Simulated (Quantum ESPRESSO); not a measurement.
# Cost against accuracy: vacuum between outermost atoms (Å) for a (100) slab of Ru (cut from a parent of space group no. 194; 8 atoms in the cell)

Cell: a = 2.6672 Å, b = 4.2041 Å, c = 21.8168 Å, α = 90.00°, β = 90.00°, γ = 90.00°.

Method: PBE, GBRV 1.5 ultrasoft (PBE) pseudopotentials (plane waves; Quantum ESPRESSO).

Base settings: ecutwfc = 40 Ry; ecutrho = 320 Ry; occupations = smearing; smearing = mp; degauss = 0.0099958 Ry; mixing_mode = local-TF; potentials = {Ru: ru_pbe_v1.2.uspp.F.UPF}; K_POINTS = automatic 10 7 1 0 0 0; tefield = true; dipfield = true.

Misses are taken against the tightest run, 28.0, which need not be fully converged itself.

The count of work is k-points × plane waves × bands × iterations; it is no time, and leaves out set-up, grids and terms that scale otherwise. Core times come from one kind of shared machine and are given to one figure; runs under 30 s give none.

The starting cell comes from a database of computed structures (which also holds hypothetical and non-ambient phases and stackings), without a prior relaxation at this level. The slab is cut from that crystal, and its faces are unrelaxed. Its lattice was rescaled in the plane by a random factor within 2.5 % of one. Spin polarisation is off.

The runs (vacuum between outermost atoms (Å)): 5.0 | 6.0 | 8.0 | 10.0 | 12.0 | 14.0 | 15.0 | 18.0 | 22.0 | 28.0.

Question: Which is the coarsest setting among those run that, with all tighter ones, holds the force on any atom within 0.02 eV/Å of the reference, and what does it save?

Answer: 6.0, off by 0.014 eV/Å; it needs 0.26 of the reference's count of work and about 0.2 of the reference's time.

Question: Which is the coarsest setting among those run that, with all tighter ones, holds the force on any atom within 0.005 eV/Å of the reference, and what does it save?

Answer: 8.0, off by 0.0024 eV/Å; it needs 0.31 of the reference's count of work and about 0.3 of the reference's time.

Question: What does the step from 5.0 to 18.0 buy?

Answer: It takes the miss in the force on any atom from 0.049 to 0.0003 eV/Å, for 2.5 times the count of work and roughly 3 times the time.

```tsv
vacuum between outermost atoms (Å)	largest difference in the force on any atom (eV/Å)	count of work / reference	core time / reference (rough)
5.0	0.049	0.24	0.2
6.0	0.014	0.26	0.2
8.0	0.002	0.31	0.3
10.0	0.000	0.32	0.3
12.0	0.000	0.41	0.4
14.0	0.000	0.50	0.5
15.0	0.000	0.52	0.5
18.0	0.000	0.62	0.6
22.0	0.000	0.83	0.8
28.0	0.000	1.0	1
```

Left out of this page: 2 runs of the series unsound by tests on forces, stress, charge or solver warnings.
